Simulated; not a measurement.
Worked calculations on one periodic cell of amorphous As22Te33: As22Te33, 55 atoms, volume 1849.0 Å³, made by a melt-quench on the CHGNet potential and relaxed with DFT. It is a model cell: composition and starting density were chosen by hand, and all elements were melted together. All values below come from PBE, scalar-relativistic without spin-orbit coupling, PAW (unnamed code default set, large-core Te) (plane waves to 420 eV). Sampling: a 2×2×2 Γ-centred mesh; Fermi-Dirac width 0.05 eV; no spin polarisation. Its volume was held where the quench left it, its shape was free, and it stands at a mean pressure of 0.7 GPa with stress components up to 0.8 GPa; the relaxation ran on one k-point at (1/4, 1/4, 1/4). Its density went from a set 5.26 to 5.26 g/cm³. The cell is small and was quenched far faster than a real film, so it is one sample of the glass.

Total energies at the same level (extrapolated to zero smearing): the glass cell -270014.987 eV at 0.7 GPa; Te3As2 (C2/m), relaxed, on a 7×7×3 mesh, -49094.8531 eV for 10 atoms.

**Question.** How much energy would crystallisation to that phase release at 0 K?

**Answer.** Per atom: -270014.987/55 − (-49094.8531/10) = -4909.3634 − (-4909.4853) = +0.1219 eV. A formula unit has 5 atoms, so this is 5 × 0.1219 = 0.610 eV, or 59 kJ/mol (1 eV = 96.485 kJ/mol). A more slowly cooled glass would usually lie lower and release less. This is no strict bound, as it rests on one small cell and on PBE without a dispersion correction, which underbinds the layered crystal; no measured value is set beside it.

Cut-offs for bonds: As-As 2.78 Å, As-Te 2.92 Å, Te-Te 3.31 Å. Counted neighbours: As: 22 with 3; Te: 17 with 2, 12 with 3, 4 with 4.

**Question.** Set the mean coordination against the 8 − N rule, and count mechanical constraints (r/2 for stretching, 2r − 3 for bending at each atom with r ≥ 2) against the 3 degrees of freedom.

**Answer.** The rule gives (22 × 3 + 33 × 2)/55 = 2.40; the cell has 152/55 = 2.76. Summing the constraints over the counted atoms gives 215.0/55 = 3.91 per atom, so by this count the network is rigid and over-constrained. The count takes every angle as intact, which overstates rigidity where angles are soft (at over-coordinated atoms).
